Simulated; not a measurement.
## SiC, response to strain

The parent structure is SiC (space group P6_3mc, No. 186).

```
SiC
1.0
    3.07776     0.00000     0.00000
   -1.53888     2.66542     0.00000
    0.00000     0.00000    10.07734
Si C
4 4
Cartesian
  0.00000   0.00000   0.00303
  0.00000   0.00000   5.04170
  1.53888   0.88847   7.56047
  0.00000   1.77694   2.52180
  0.00000   0.00000   8.19159
  0.00000   0.00000   3.15292
  1.53888   0.88847   5.66561
  0.00000   1.77694   0.62694
```

Cartesian axes are those of the cell as printed.

Strains are applied to the cell and any free atomic positions relax; under biaxial strain the out-of-plane vector relaxes too.

Levels (PAW, earlier PAW set): r2SCAN (500 eV, spin-orbit coupling left out); HSE06 (420 eV, scalar-relativistic without spin-orbit coupling).

Band gaps by level, all at the geometries relaxed with r2SCAN:

| case | r2SCAN | HSE06 |
|---|---|---|
| base | 2.60 eV | 3.14 eV |
| biaxial strain −4.99 %, plane normal [001], relaxed out of plane | 2.08 eV | ___ |
| biaxial strain −4.49 %, plane normal [001], relaxed out of plane | 2.15 eV | ___ |
| tensor shear ε_xy = +0.91 % | 2.45 eV | ___ |

Problem. Some entries are withheld; estimate them.

Solution. 
- biaxial strain −4.99 %, plane normal [001], relaxed out of plane, HSE06: 2.63 eV
- biaxial strain −4.49 %, plane normal [001], relaxed out of plane, HSE06: 2.70 eV
- tensor shear ε_xy = +0.91 %, HSE06: 2.99 eV

Single points use the geometry relaxed with r2SCAN. HSE06 was sampled on its mesh, a few special points and the semilocal edge points, so its gap is an upper bound. Whether these cells are dynamically stable was not tested.
